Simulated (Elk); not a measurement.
## Several settings converged on CuZn (P4mm, 2 atoms in the cell)

```yaml
crystal:
  lattice:
    - [2.94115, 0.00000, 0.00000]
    - [0.00000, 2.94115, 0.00000]
    - [0.00000, 0.00000, 2.94115]
  atoms:
    - { symbol: Zn, position: [0.50000, 0.50000, 0.51700] }
    - { symbol: Cu, position: [0.00000, 0.00000, 0.00000] }
```

Base method: PBE, all-electron FP-LAPW, Elk's shipped species files, APW+lo basis with extra local orbitals (Elk 10.2.4).

Base settings: xctype = 20; rgkmax = 8; swidth = 0.00367493 Ha; ngridk = 4 4 4; tforce = true; gmaxvr = 18 1/bohr; lmaxapw = 10; lmaxo = 8; nxlo = 2; lorbcnd = true.

**The setting gmaxvr**

The mesh stays at the base's, so the ladder's end is converged at best in this setting alone.

Only quantities that move along the ladder and can be compared are tabulated.

```tsv
gmaxvr	free energy less the last step's (meV/atom)
10 1/bohr	-0.79
12 1/bohr	-0.67
14 1/bohr	-0.54
16 1/bohr	-0.42
18 1/bohr	-0.30
20 1/bohr	-0.20
24 1/bohr	0.00
```

State of the free energy at the end of the ladder: still drifting one way, by 0.30 meV/atom over the last two steps, so the last step is no safe reference.

**The setting lmaxo**

Moved along: lmaxi, only at lmaxo = 3, where it is 3 as well; at all other steps it is 4. The first row thus shows both changes together.

The mesh stays at the base's, so the ladder's end is converged at best in this setting alone.

Only quantities that move along the ladder and can be compared are tabulated.

| lmaxo | free energy less the last step's (meV/atom) |
|---|---|
| 3 | 4.50 |
| 4 | 0.98 |
| 5 | 0.97 |
| 7 | -0.02 |
| 8 | 0.00 |

Coarsest lmaxo that holds the free energy within 2 meV/atom of the last step, with all finer ones: 4; the step before is off by 4.5 meV/atom.

On the base run: the starting cell has typed, rounded lattice constants, without a prior relaxation at this level. Its lattice was rescaled by up to half a per cent. One atom was moved a little off its site on purpose. Spin polarisation is off. Values depend on the basis (sphere radii, cutoffs, local orbitals), which need not be converged. Without a gap this mesh is coarse (it stands for a supercell whose shortest vector is 12 Å).

Left out of this page: 1 run of the series failed or unconverged.
